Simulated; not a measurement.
The reference is MoS₂ in the 3R-MoS2 type structure (space group R3m, No. 160; relaxed with PBEsol-D3(BJ) to a = 3.116 Å, c = 17.356 Å (hexagonal axes), with the layers closer together than in the real crystal; layered, stacked along the Cartesian z axis).

The change: full substitution Mo → W, then cell and atoms are relaxed.

Levels (PAW): PBEsol-D3(BJ) (420 eV, without spin-orbit coupling); r2SCAN (500 eV, scalar-relativistic without spin-orbit coupling); HSE06 (420 eV, scalar-relativistic without spin-orbit coupling).

At the geometry relaxed with PBEsol-D3(BJ), these levels gave the following band gaps for the substituted crystal, WS₂, in shuffled order: (a) 0.67 eV, (b) 1.20 eV, (c) 0.82 eV.

Question: Match each gap to its level.

Answer: (a) PBEsol-D3(BJ); (b) HSE06; (c) r2SCAN.

Single points use the geometry relaxed with PBEsol-D3(BJ). The hybrid gap comes from the SCF mesh plus the semilocal run's edge points and a few special points and is an upper bound. With W present, leaving out spin-orbit coupling can change the band edges. Whether these cells are dynamically stable was not tested.
